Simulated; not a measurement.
The starting structures come from a database of crystals and need not be the phases stable at ambient conditions.

 Where the default PAW files enter, the runs use the earlier of the program's two default sets.

## Evanescent states of Cd(GaSe2)2 (I-4, not sure to be the ambient phase, 7 atoms a cell, 26.1 Å³ an atom) along the normal of (110)

All values below come from PBEsol (plane waves, PAW).

No gap correction and no spin-orbit coupling; mid-gap values are interpolated between computed energies.

Energies count from the valence-band top; κ is the least over a 6×6 mesh across the current.

| E (eV) | κ (1/Å) | where |
|---|---|---|
| 0.04 | 0.034 | Γ |
| 0.12 | 0.058 | Γ |
| 0.20 | 0.072 | Γ |
| 0.28 | 0.082 | Γ |
| 0.36 | ? | Γ |
| 0.44 | ? | Γ |
| 0.52 | ? | Γ |
| 0.60 | ? | Γ |
| 0.68 | ? | Γ |
| 0.76 | ? | Γ |
| 0.84 | ? | Γ |
| 0.92 | ? | Γ |
| 1.00 | ? | Γ |
| 1.08 | 0.081 | Γ |
| 1.16 | 0.071 | Γ |
| 1.24 | 0.057 | Γ |
| 1.32 | 0.032 | Γ |

### Question
What belongs in the gaps?

### Answer

- 0.36, κ (1/Å): 0.089
- 0.44, κ (1/Å): 0.094
- 0.52, κ (1/Å): 0.098
- 0.60, κ (1/Å): 0.100
- 0.68, κ (1/Å): 0.100
- 0.76, κ (1/Å): 0.100
- 0.84, κ (1/Å): 0.098
- 0.92, κ (1/Å): 0.094
- 1.00, κ (1/Å): 0.089
